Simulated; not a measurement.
Data:

```
SiS2
1.0
    3.35025     0.00000     0.00000
    1.67512     2.90140     0.00000
    0.00000     0.00000    12.01759
Si S
2 4
Cartesian
  1.67512   0.96713   3.00440
  3.35025   1.93427   9.01319
  1.67512   0.96713   7.56022
  3.35025   1.93427   1.55142
  3.35025   1.93427   4.45737
  1.67512   0.96713  10.46617
```

No spin polarisation.

Computed with r2SCAN+rVV10/PAW, spin-orbit coupling left out, earlier PAW set. Γ-centred 17×17×4 mesh, Fermi–Dirac width 0.05 eV.

Estimate the band gap.

0.11 eV.

Estimate the gap character.

Indirect, Γ → M.

Estimate the pressure (mean of the normal stresses, compression positive).

-6.2 GPa.

What is the computed valence-band top at Γ (three highest levels, from the VBM)?

0.00, 0.00, -0.12 eV.

The cells carry an imposed strain or load. No phonon test of stability was made. The cell was made from SiS₂ in the 2H-MoS2 type structure (space group P6_3/mmc, No. 194; a hypothetical phase, not in the database extracts checked; layered, stacked along the Cartesian z axis) by this change: biaxial strain +3.90 %, plane normal [001], relaxed out of plane. The zero or small gap of SiS2 can change with the level of theory.
